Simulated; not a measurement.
## A computed series for CsSnBr3: pressure series

Consider CsSnBr3 in the cubic perovskite structure (space group Pm-3m, No. 221; a = 5.764 Å).

Cell and atoms are relaxed at each pressure.

Level of theory: PBEsol (plane waves to 420 eV, PAW, scalar-relativistic without spin-orbit coupling), earlier PAW set.

Q: Only one of these keeps a band gap. Which?
A. pressure 4.5 GPa
B. pressure −2 GPa
C. pressure 22.5 GPa

A: B, pressure −2 GPa. Computed: pressure 4.5 GPa: zero; pressure 22.5 GPa: zero; pressure −2 GPa: 0.80 eV

The mesh was chosen for an insulator and is coarse for the gapless case. Load acts through the strain it causes; cell and atoms are relaxed under it. Stability against distortions was not tested. Competing high-pressure phases were not computed. All final runs are without spin polarisation. Many cubic perovskites are stable only at high temperature; tilts and polar distortions were not tested. A zero or small gap of CsSnBr3 can be the functional's error rather than a property of the material.

The program is a first-principles code.
